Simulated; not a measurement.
Cost and result by functional for the surface energy of the (0001) surface of hcp Cd in its 1x1 cell, outermost plane spacing 2.86 Å in the ideal cut, in the program (plane waves, PAW). Single points on the PBE structure, on one kind of machine; costs are rough ratios of the slab run's core time (references not counted) to the cheapest single point. r2SCAN's cost holds its higher cutoff (500 against 420 eV). Differences are taken against r2SCAN for comparison alone: no measured value is at hand, so the table doesn't rank accuracy.

Set-up: 5 atoms, 11.4 Å thick at the start; mesh 14x14x1; 0.1 eV smearing; dipole correction on; all atoms relaxed; start symmetry kept, larger cells not searched; no spin, no spin-orbit, no U. These notes are the PBE run's.

| functional | relative cost | surface energy (J/m²) | less r2SCAN (J/m²) |
|---|---|---|---|
| RPBE | 1 | 0.12 | -0.15 |
| PBEsol | 1 | 0.30 | 0.03 |
| LDA | 1 | 0.35 | 0.07 |
| r2SCAN | 2 | 0.27 | 0.00 |
| PBE (the relaxed run's value) | – | 0.21 | -0.07 |

The values span 0.22 J/m², while the single points' costs differ by a factor of roughly 2. Differences are of unrounded values.

The program is a code for electronic structure.
